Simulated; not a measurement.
For Si₃P₄ (model structure, started from the Si3N4 type, Fd-3m, No. 227, 14 atoms in the cell), PBE-D3(BJ) (PAW) gives:

| Item | Result |
|---|---|
| lattice parameter a | 9.779 Å |
| cohesive energy | 4.34 eV/atom |

What does r²SCAN+rVV10 (PAW) give for the same quantities?


- lattice constant a: 9.831 Å (increases by 0.5 %)
- cohesive energy: 4.11 eV/atom (shrinks by 0.23 eV/atom)

Changes are worked out from the printed values.

Unless a cell is named, each level is at its own relaxed cell (PBE-D3(BJ) 16.70, r²SCAN+rVV10 16.97 Å³/atom).

The program's density-functional and Hartree–Fock values are scalar-relativistic unless marked +SOC, with PAW data made under PBE.

A model structure was made by putting elements into a prototype or built by hand; it is no filed structure, need not be a known phase, and can be a saddle point held by its symmetry.
